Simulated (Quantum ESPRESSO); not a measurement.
**Quantum ESPRESSO run on RbBr (Fm-3m, 2 atoms in the cell): self-consistent single point**

Method of the run: PBE, GBRV 1.5 ultrasoft (PBE) pseudopotentials (plane waves; Quantum ESPRESSO).

Input:

```fortran
&CONTROL
 calculation = 'scf'
 prefix = 'RbBr'
 outdir = './tmp/'
 pseudo_dir = './'
 verbosity = 'high'
 tprnfor = .true.
 tstress = .true.
/
&SYSTEM
 ibrav = 2
 A = 6.8462360000
 nat = 2
 ntyp = 2
 ecutwfc = 40
 ecutrho = 200
 occupations = 'smearing'
 smearing = 'fermi-dirac'
 degauss = 0.0036749
/
&ELECTRONS
 conv_thr = 1e-10
/
ATOMIC_SPECIES
Rb    85.4678  rb_pbe_v1.uspp.F.UPF
Br    79.9040  br_pbe_v1.4.uspp.F.UPF
ATOMIC_POSITIONS {crystal}
Rb    0.0000000000    0.0000000000    0.0000000000
Br    0.5000000000    0.5000000000    0.5000000000
K_POINTS {automatic}
7 7 7  0 0 0
```

Output, abridged:

```
     G-vector sticks info
     --------------------
     sticks:   dense  smooth     PW     G-vecs:    dense   smooth      PW
     Sum        1159     925    283                25821    18499    3071

     bravais-lattice index     =            2
     lattice parameter (alat)  =      12.9375  a.u.
     unit-cell volume          =     541.3675 (a.u.)^3
     number of atoms/cell      =            2
     number of atomic types    =            2
     number of electrons       =        16.00
     number of Kohn-Sham states=           12
     kinetic-energy cutoff     =      40.0000  Ry
     charge density cutoff     =     200.0000  Ry
     scf convergence threshold =      1.0E-10
     mixing beta               =       0.7000
     number of iterations used =            8  plain     mixing
     Exchange-correlation=  SLA  PW   PBX  PBC
                           (   1   4   3   4   0   0   0)

     crystal axes: (cart. coord. in units of alat)
               a(1) = (  -0.500000   0.000000   0.500000 )
               a(2) = (   0.000000   0.500000   0.500000 )
               a(3) = (  -0.500000   0.500000   0.000000 )

     reciprocal axes: (cart. coord. in units 2 pi/alat)
               b(1) = ( -1.000000 -1.000000  1.000000 )
               b(2) = (  1.000000  1.000000  1.000000 )
               b(3) = ( -1.000000  1.000000 -1.000000 )

     ./rb_pbe_v1.uspp.F.UPF
     Pseudo is Ultrasoft + core correction, Zval =  9.0
     Using radial grid of  881 points,  6 beta functions with:
     Q(r) pseudized with  8 coefficients,  rinner =    1.900   1.900   1.900
                                                       1.900   1.900

     ./br_pbe_v1.4.uspp.F.UPF
     Pseudo is Ultrasoft + core correction, Zval =  7.0
     Using radial grid of  879 points,  6 beta functions with:
     Q(r) pseudized with  8 coefficients,  rinner =    1.100   1.100   1.100
                                                       1.100   1.100

     atomic species   valence    mass     pseudopotential
     Rb                9.00    85.46780     Rb( 1.00)
     Br                7.00    79.90400     Br( 1.00)

     48 Sym. Ops., with inversion, found

     point group O_h (m-3m)
     there are 10 classes
   Cartesian axes

     site n.     atom                  positions (alat units)
         1        Rb     tau(   1) = (   0.0000000   0.0000000   0.0000000  )
         2        Br     tau(   2) = (  -0.5000000   0.5000000   0.5000000  )

   Crystallographic axes

     site n.     atom                  positions (cryst. coord.)
         1        Rb     tau(   1) = (  0.0000000  0.0000000  0.0000000  )
         2        Br     tau(   2) = (  0.5000000  0.5000000  0.5000000  )

     number of k points=    20  Fermi-Dirac smearing, width (Ry)=  0.0037
                       cart. coord. in units 2pi/alat
        k(    1) = (   0.0000000   0.0000000   0.0000000), wk =   0.0058309
        k(    2) = (  -0.1428571   0.1428571  -0.1428571), wk =   0.0466472
        k(    3) = (  -0.2857143   0.2857143  -0.2857143), wk =   0.0466472
   [... 17 lines left out ...]

     Dense  grid:    25821 G-vectors     FFT dimensions: (  45,  45,  45)

     Smooth grid:    18499 G-vectors     FFT dimensions: (  40,  40,  40)

     Initial potential from superposition of free atoms

     starting charge      15.4945, renormalised to      16.0000

     negative rho (up, down):  7.460E-02 0.000E+00

     Self-consistent Calculation

     iteration #  1     ecut=    40.00 Ry     beta= 0.70
     Davidson diagonalization with overlap

---- Real-time Memory Report at c_bands before calling an iterative solver
           123 MiB given to the printing process from OS
            34 MiB allocation reported by mallinfo(arena+hblkhd)
------------------
     ethr =  1.00E-02,  avg # of iterations =  3.9

     Threshold (ethr) on eigenvalues was too large:
     Diagonalizing with lowered threshold

     Davidson diagonalization with overlap

---- Real-time Memory Report at c_bands before calling an iterative solver
           134 MiB given to the printing process from OS
            40 MiB allocation reported by mallinfo(arena+hblkhd)
------------------
     ethr =  4.27E-04,  avg # of iterations =  2.3

     negative rho (up, down):  7.136E-02 0.000E+00

     total energy              =    -100.24069639 Ry
     estimated scf accuracy    <       0.07074866 Ry

     iteration #  2     ecut=    40.00 Ry     beta= 0.70
     Davidson diagonalization with overlap

---- Real-time Memory Report at c_bands before calling an iterative solver
           142 MiB given to the printing process from OS
            47 MiB allocation reported by mallinfo(arena+hblkhd)
------------------
     ethr =  4.42E-04,  avg # of iterations =  2.0

     negative rho (up, down):  7.255E-02 0.000E+00

     total energy              =    -100.26022685 Ry
     estimated scf accuracy    <       0.01089808 Ry

     iteration #  3     ecut=    40.00 Ry     beta= 0.70
     Davidson diagonalization with overlap

---- Real-time Memory Report at c_bands before calling an iterative solver
           143 MiB given to the printing process from OS
            48 MiB allocation reported by mallinfo(arena+hblkhd)
------------------
     ethr =  6.81E-05,  avg # of iterations =  2.5

     negative rho (up, down):  7.276E-02 0.000E+00

     total energy              =    -100.26237502 Ry
     estimated scf accuracy    <       0.00031314 Ry

   [... 2 blocks of this kind left out ...]

     iteration #  6     ecut=    40.00 Ry     beta= 0.70
     Davidson diagonalization with overlap

---- Real-time Memory Report at c_bands before calling an iterative solver
           144 MiB given to the printing process from OS
            49 MiB allocation reported by mallinfo(arena+hblkhd)
------------------
     ethr =  1.47E-09,  avg # of iterations =  3.6

     negative rho (up, down):  7.266E-02 0.000E+00

     total energy              =    -100.26243825 Ry
     estimated scf accuracy    <          7.3E-09 Ry

     iteration #  7     ecut=    40.00 Ry     beta= 0.70
     Davidson diagonalization with overlap

---- Real-time Memory Report at c_bands before calling an iterative solver
           145 MiB given to the printing process from OS
            50 MiB allocation reported by mallinfo(arena+hblkhd)
------------------
     ethr =  4.57E-11,  avg # of iterations =  2.5

     negative rho (up, down):  7.266E-02 0.000E+00

     End of self-consistent calculation

          k = 0.0000 0.0000 0.0000 (  2277 PWs)   bands (ev):

   -23.1169 -10.8871  -7.1898  -7.1898  -7.1898   1.2967   1.2967   1.2967
     5.6705   8.5835   8.5835   8.5835

     occupation numbers
     1.0000   1.0000   1.0000   1.0000   1.0000   1.0000   1.0000   1.0000
     0.0000   0.0000   0.0000   0.0000

          k =-0.1429 0.1429-0.1429 (  2310 PWs)   bands (ev):

   -23.1151 -10.8955  -7.1913  -7.1913  -7.1805   1.0616   1.2246   1.2246
     6.1561   8.4696   8.8264   8.8264

     occupation numbers
     1.0000   1.0000   1.0000   1.0000   1.0000   1.0000   1.0000   1.0000
     0.0000   0.0000   0.0000   0.0000

   [... 18 blocks of this kind left out ...]

     the Fermi energy is     2.5355 ev

!    total energy              =    -100.26243825 Ry
     estimated scf accuracy    <          9.6E-11 Ry
     smearing contrib. (-TS)   =      -0.00000000 Ry
     internal energy E=F+TS    =    -100.26243825 Ry

     The total energy is F=E-TS. E is the sum of the following terms:
     one-electron contribution =     -18.95836248 Ry
     hartree contribution      =      14.70588953 Ry
     xc contribution           =     -39.32685122 Ry
     ewald contribution        =     -56.68311409 Ry

     convergence has been achieved in   7 iterations

     negative rho (up, down):  7.266E-02 0.000E+00

     Forces acting on atoms (cartesian axes, Ry/au):

     atom    1 type  1   force =     0.00000000    0.00000000    0.00000000
     atom    2 type  2   force =    -0.00000000   -0.00000000   -0.00000000

     Total force =     0.000000     Total SCF correction =     0.000000

     negative rho (up, down):  7.266E-02 0.000E+00
          total   stress  (Ry/bohr**3)                   (kbar)     P=       10.33
   0.00007022   0.00000000   0.00000000           10.33        0.00        0.00
   0.00000000   0.00007022  -0.00000000            0.00       10.33       -0.00
   0.00000000  -0.00000000   0.00007022            0.00       -0.00       10.33

   JOB DONE.
```

The run converged in 7 iterations.

The starting cell comes from a database of computed structures (which also holds hypothetical and non-ambient phases and stackings), without a prior relaxation at this level. Its lattice was rescaled by a random factor within 2.5 % of one.
